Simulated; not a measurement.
Run on SrBi2Pd2 (P1, 10 atoms in the cell): relaxation of the atoms.

Method: PBEsol, default PAW files made with PBE (plane waves).

The change in words: atoms moved at random; scf.convergence.dr2_threshold: default (1e-07 eV) → 0.001 eV; relax: default → atoms; relax.f_tol: default → 0.03 eV/Å. Reference geometry:
```yaml
crystal:
  lattice:
    - [4.92622, 0.00000, 0.00000]
    - [0.00000, 4.81689, 0.00000]
    - [-0.33310, 0.00000, 10.80176]
  atoms:
    - { symbol: Sr, position: [0.25942, 0.75000, 0.76282] }
    - { symbol: Sr, position: [0.74058, 0.25000, 0.23718] }
    - { symbol: Bi, position: [0.20930, 0.75000, 0.12002] }
    - { symbol: Bi, position: [0.79070, 0.25000, 0.87998] }
    - { symbol: Bi, position: [0.25053, 0.25000, 0.50326] }
    - { symbol: Bi, position: [0.74947, 0.75000, 0.49674] }
    - { symbol: Pd, position: [0.24351, 0.75000, 0.37089] }
    - { symbol: Pd, position: [0.75649, 0.25000, 0.62911] }
    - { symbol: Pd, position: [0.69006, 0.75000, 0.99946] }
    - { symbol: Pd, position: [0.30994, 0.25000, 0.00054] }
```

Reference input (self-consistent single point, DFT, PBEsol, plane waves, default PAW files made with PBE): basis.ecutwfc = 420 eV; kpoints.mp_grid.grid = 5 5 2; hamiltonian.xc = pbesol; hamiltonian.pseudopotentials = {kind: paw} (the program's default PAW files); scf.occupations.method = gaussian; scf.occupations.width = 0.05 eV. This run's input differs from it in these lines:

Input:
```diff
@@ -6,12 +6,12 @@
   atoms:
-    - { symbol: Sr, position: [0.259420, 0.750000, 0.762820] }
-    - { symbol: Sr, position: [0.740580, 0.250000, 0.237180] }
-    - { symbol: Bi, position: [0.209300, 0.750000, 0.120020] }
-    - { symbol: Bi, position: [0.790700, 0.250000, 0.879980] }
-    - { symbol: Bi, position: [0.250530, 0.250000, 0.503260] }
-    - { symbol: Bi, position: [0.749470, 0.750000, 0.496740] }
-    - { symbol: Pd, position: [0.243510, 0.750000, 0.370890] }
-    - { symbol: Pd, position: [0.756490, 0.250000, 0.629110] }
-    - { symbol: Pd, position: [0.690060, 0.750000, 0.999460] }
-    - { symbol: Pd, position: [0.309940, 0.250000, 0.000540] }
+    - { symbol: Sr, position: [0.264240, 0.734772, 0.771102] }
+    - { symbol: Sr, position: [0.743341, 0.243967, 0.242516] }
+    - { symbol: Bi, position: [0.204587, 0.732977, 0.120001] }
+    - { symbol: Bi, position: [0.799158, 0.261551, 0.877555] }
+    - { symbol: Bi, position: [0.232756, 0.251942, 0.503530] }
+    - { symbol: Bi, position: [0.744616, 0.759005, 0.490485] }
+    - { symbol: Pd, position: [0.260063, 0.757240, 0.371171] }
+    - { symbol: Pd, position: [0.758053, 0.260726, 0.628398] }
+    - { symbol: Pd, position: [0.691798, 0.748151, 0.996727] }
+    - { symbol: Pd, position: [0.301387, 0.249668, -0.001485] }
 basis:
@@ -25,2 +25,5 @@
   occupations: { method: gaussian, width: 0.05 }
+  convergence: { dr2_threshold: 1.0e-03 eV }
+relax:
+  f_tol: 0.03
 output:
```

Log, with long lists cut:

```
   [... SCF lines of the steps left out ...]
relax step   1: F+E_penalty+E_count = -83584.93780990 eV  Δ(F+E_penalty+E_count) = +0.000e0 eV  max|allowed force component| = 5.183e-1 eV/Å  Δτ_max = 0.0000 Å  (6 SCF iters, accepted)
relax step   2: F+E_penalty+E_count = -83585.05008680 eV  Δ(F+E_penalty+E_count) = -1.123e-1 eV  max|allowed force component| = 3.091e-1 eV/Å  Δτ_max = 0.1262 Å  (6 SCF iters, accepted)
relax step   3: F+E_penalty+E_count = -83585.08708829 eV  Δ(F+E_penalty+E_count) = -3.700e-2 eV  max|allowed force component| = 5.523e-2 eV/Å  Δτ_max = 0.0669 Å  (6 SCF iters, accepted)
relax step   4: F+E_penalty+E_count = -83585.08819134 eV  Δ(F+E_penalty+E_count) = -1.103e-3 eV  max|allowed force component| = 6.604e-3 eV/Å  Δτ_max = 0.0127 Å  (6 SCF iters, accepted)
Free energy (F): -83585.088191 eV
Internal energy: -83585.082683 eV  (E = F + TS)
E sigma→0 (E₀):  -83585.085437 eV
Entropy (-TS):   -0.005509 eV (-0.551 meV/atom)
Fermi energy:    12.312918 eV
--- Forces (eV/Å), atoms counted from 1 ---
  atom   1  Sr     0.00035614    -0.00035912     0.00047769
  atom   2  Sr     0.00037544     0.00045310     0.00037938
  atom   3  Bi     0.00143929     0.00001505     0.00592353
  atom   4  Bi    -0.00130936     0.00078754    -0.00661004
  atom   5  Bi     0.00099646    -0.00090470     0.00068458
  atom   6  Bi    -0.00119970     0.00008018     0.00023241
  atom   7  Pd     0.00045227    -0.00163239    -0.00230853
  atom   8  Pd    -0.00114818     0.00051084     0.00247524
  atom   9  Pd    -0.00038496     0.00011716     0.00169862
  atom  10  Pd     0.00053657     0.00108063    -0.00300939
   [... lines left out ...]
    - { symbol: Pd, position: [0.24417392143177208, 0.75053677694808, 0.3714422505506509] }
    - { symbol: Pd, position: [0.7560503031470857, 0.2499305395580831, 0.6285538438303719] }
    - { symbol: Pd, position: [0.6853173407877932, 0.7498309658713472, 0.9993149021455503] }
    - { symbol: Pd, position: [0.3145213928246204, 0.24974810718613072, 0.0007215618913088772] }
```

The run converged.  The full log also holds: “iter 4 did not close the SCF: its close was put off for the readings that it lacked (scf_convergence_deferred on its scf_iter line)”. The full log also holds: “iter 5 did not close the SCF: its close was put off for the readings that it lacked (scf_convergence_deferred on its scf_iter line)”.

Summary of the result:
* **Free energy E − TS (on the zero of these files)**: -83585.0882 eV
* **Fermi level (on the code's own zero)**: 12.31 eV
* **Pressure**: -2.02 GPa
* **Largest force (vector length)**: 0.007 eV/Å
* **Relaxation steps**: 4

The starting cell comes from a database of computed structures (which also holds hypothetical and non-ambient phases and stackings), without a prior relaxation at this level. For this run, on top of that: atoms moved at random. Spin polarisation is off. The program's pressure includes its estimate of the finite-basis (Pulay) stress.

Cost on one core of a shared machine: roughly 5 min.
